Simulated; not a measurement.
Surface dipole of C on the unreconstructed (110) surface of bcc Ta against coverage, at the site 'bridge Ta-Ta (span 3.3 Å)', the lowest in the largest cell among the sites where it stayed whole and in place in three cells or more (slabs this thin don't tell apart sites within some 0.05 eV). Each cell holds one C; the change of the work function counts from the clean slab in the same cell, the adsorption energy from an atom of graphite (no zero-point or thermal terms).

Method: PBE (plane waves to 420 eV, PAW).

Slabs of 4 planes (6.8 Å), the lower half held, dipole-corrected, Fermi-Dirac smearing 0.1 eV, no spin-orbit coupling.

```json
[
 {"area an adsorbate A (Å²)": "31.2", "k-mesh": "5x5", "Δφ (eV)": "-0.22", "E_ads (eV)": "-0.67", "height (Å)": "0.14", "moment of the cell (μB)": "no spin"},
 {"area an adsorbate A (Å²)": "15.6", "k-mesh": "5x10", "Δφ (eV)": "-0.24", "E_ads (eV)": "-0.85", "height (Å)": "0.22", "moment of the cell (μB)": "no spin"},
 {"area an adsorbate A (Å²)": "7.8", "k-mesh": "10x10", "Δφ (eV)": "1.26", "E_ads (eV)": "1.02", "height (Å)": "1.06", "moment of the cell (μB)": "no spin"}
]
```

Question: Work out the dipole that each adsorbate adds along the outward normal, from the Helmholtz relation, and say how it changes with coverage.

Answer: A sheet of dipoles p at n = 1/A per area shifts the vacuum level, Δφ = −e n p/ε₀, so p = −ε₀ A Δφ/e with ε₀ = 0.005526 e/(V·Å) and 1 e·Å = 4.803 D. A = 31.2 Å²: p = 0.038 e·Å = 0.18 D. A = 15.6 Å²: p = 0.021 e·Å = 0.10 D. A = 7.8 Å²: p = -0.054 e·Å = -0.26 D. The dipole points out of the surface at the lowest coverage (positive end outward, lowering the work function) and changes sign, first at A = 7.8 Å².

Topping's model of dipoles that weaken each other is not fitted: it wants three cells n × n with a clear dipole that keeps its sign and shrinks with coverage.

Binding. From the thinnest to the densest layer E_ads moves by 1.70 eV: binding is weaker in the densest layer, and the rows between don't fall in order. The k-meshes sample the three cells equally densely, but the slabs are thin, which leaves some hundredths of an eV open.
